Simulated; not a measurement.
The parent structure is SiC in the wurtzite structure (space group P6_3mc, No. 186; a = 3.076 Å, c = 5.048 Å). Axes: x lies along a and z along c of the hexagonal cell.

Computed with DFT with PBEsol, PAW potentials and a 420 eV plane-wave cutoff, no SOC.

One thing is altered: an isotropic linear strain of +1.20 %; the atoms relax in the strained cell.

Predict the stress tensor and what it implies for the stiffness.

Stress of the strained cell less that of the base (GPa, compression positive):
```
  -7.48    0.00    0.00
   0.00   -7.48    0.00
   0.00    0.00   -7.31
```

Then B = −ΔP/(ΔV/V₀) with ΔV/V₀ = 0.0364 gives secant stiffness values (nonlinear terms included at this strain): B (at held cell shape, above the free-shape value) ≈ 204 GPa.

As a check, the harmonic strain energy −½ V₀ Δσ:ε is 8.6 meV/atom; the computed energy rise is 9.0 meV/atom.

No phonon test of stability was made.
